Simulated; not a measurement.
Take V in the bcc (W type) structure (space group Im-3m, No. 229; a = 2.9988 Å; relaxed with 0.1 eV smearing) as the base. Axes: x, y, z lie along the cube axes.

Computed with plane-wave PAW DFT at the PBE level (unnamed code 420 eV), without spin-orbit coupling, earlier PAW set.

Now apply this change: uniaxial stress, 0.5 GPa tension along x, with the cell and atoms free to relax against it.

Question: What happens to the energy relative to the base?

Answer: The energy hardly moves.

Question: Predict the new strain response.

Answer: The strain response (xx, yy, zz) comes out as (+0.29, −0.10, −0.10) %.

Stability under load was not tested beyond the relaxation. Starting moments died away, wholly or in part, for the base; another magnetic solution may exist. All final runs are without spin polarisation.
